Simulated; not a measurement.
# ZnF2: transverse stress against strain

ZnF2 (rutile, P4_2/mnm, 12.197 Å³/atom at rest, c along z) under a strain ε along a (axis x), the other axes held. PBE in a plane-wave DFT program (PAW, default set), 420 eV, 7×7×10 Γ-centred mesh, Fermi-Dirac smearing 0.05 eV; ions are relaxed within the symmetry of each cell. Stress is positive for a compressed cell.

Here s stands for strain and y for stress zz.

```csv
strain (%),stress zz (GPa)
-3.00,?
-1.20,1.00
-0.60,0.50
0.00,0.00
0.60,-0.48
1.20,-0.95
```

The 5 complete rows are fitted with a straight line, y against s. Means: s 0, y 0.014. About the means, the sum of products is -2.9280 and the sum of squares of s is 3.6000; the slope is their ratio. Least squares gives y = 0.014 - 0.8133·s. Residuals (row less fit): 0.010, -0.002, -0.014, -0.006, 0.012; standard error 0.013 (degrees of freedom: 3). The slope gives the elastic constant C13 = 81 ± 0.7 GPa.

**Question.** Estimate the missing y (s = -3.00); what did the run itself give?

**Answer.** y = 0.014 - 0.8133 × (-3.0) = 2.454 GPa. The calculation gives 2.54 GPa, 0.086 GPa above the prediction (2.5 % of the range of y in the table). The row lies outside the fitted rows, so this is an extrapolation. From the scatter of the fitted rows alone, a prediction at this place has a standard error of 0.024 GPa, so the miss is 3.6 times that.

One order more, fitted to all 11 runs of the series, follows each within 0.02, so the miss is the next term of a smooth law. Rows are the converged runs of the series near zero and its far end; series whose fitted rows scatter by over a few per cent of the range, as at a crossing or softening among them, aren't shown in this form. Most that stay on the fit to the last digits aren't either.
